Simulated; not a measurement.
## What biaxial strain +1.00 %, plane normal [001], relaxed out of plane does to BaTe

Consider BaTe in the rock salt structure (space group Fm-3m, No. 225; a = 7.064 Å). Axes: x, y, z lie along the cube axes.

Modification: biaxial strain +1.00 %, plane normal [001], relaxed out of plane (Cartesian); in-plane vectors clamped, the third vector and the atoms free.

Method: PBE, PAW, cutoff 420 eV, no spin-orbit coupling. k-mesh 8×8×8 (Γ-centred); smearing 0.05 eV (Fermi–Dirac).

The volume per atom goes up by 0.76 Å³, from 44.07 Å³ to 44.83 Å³ and the space group becomes I4/mmm (No. 139) (base: Fm-3m (No. 225)). The shortest interatomic distance shrinks by 0.010 Å (3.532 Å → 3.522 Å) and the energy goes up by 1.9 meV/atom. The pressure (mean of the normal stresses, compression positive) goes from zero to -0.46 GPa and the band gap grows by 0.01 eV to 1.67 eV. The gap character amounts to indirect, Γ → M and the smallest direct gap goes up by 0.01 eV to 2.02 eV. The electron mass changes from 1.3 mₑ along k, 0.28 mₑ across (at X) to 1.3 mₑ along k, 0.29 mₑ across (at X) and the valence-band top at Γ (three highest levels, from the VBM) goes from 0.00, 0.00, 0.00 eV to 0.00, -0.03, -0.03 eV. The out-of-plane strain is -0.28 % and the ratio −ε⊥/ε∥ amounts to 0.28. The mean in-plane stress (compression positive) is -0.7 GPa.

With Te present, leaving out spin-orbit coupling can change the band edges. Effective masses come from finite differences of ±0.01 Å⁻¹. Along k means along the line from Γ to the band edge. Stability against distortions was not tested. Labels are those of the standard path for the cell's own space group.
